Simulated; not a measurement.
# Response to strain in GaAs

The reference is GaAs in the zinc blende structure (space group F-43m, No. 216; a = 5.7456 Å). Axes: x, y, z lie along the cube axes.

Strains are applied to the cell and any free atomic positions relax; under biaxial strain the out-of-plane vector relaxes too.

Calculations: Kohn–Sham DFT with the PBE functional, run with PAW and 420 eV plane waves, without spin-orbit coupling.

Notes on the quantities. energy relative to the base: free energy F.

```json
[
 {"biaxial strain, plane normal [111], relaxed out of plane (%)": "-2.5", "energy relative to the base (meV/atom)": "14.2"},
 {"biaxial strain, plane normal [111], relaxed out of plane (%)": "-2.08", "energy relative to the base (meV/atom)": "9.7"},
 {"biaxial strain, plane normal [111], relaxed out of plane (%)": "-1.67", "energy relative to the base (meV/atom)": "?"},
 {"biaxial strain, plane normal [111], relaxed out of plane (%)": "-1.25", "energy relative to the base (meV/atom)": "3.4"},
 {"biaxial strain, plane normal [111], relaxed out of plane (%)": "-0.83", "energy relative to the base (meV/atom)": "1.5"},
 {"biaxial strain, plane normal [111], relaxed out of plane (%)": "-0.42", "energy relative to the base (meV/atom)": "0.4"},
 {"biaxial strain, plane normal [111], relaxed out of plane (%)": "0", "energy relative to the base (meV/atom)": "0.0"}
]
```

### Question
Fit ΔE = Aε² + Bε³ (ε in %) to the rows shown and predict the withheld row.

### Answer
Least squares on the printed values gives A = 2.10 and B = -0.070 meV/atom (largest residual 0.0 meV/atom); this predicts 6.2 meV/atom, and the run gives 6.2 meV/atom, in agreement.

Stability against distortions was not tested.
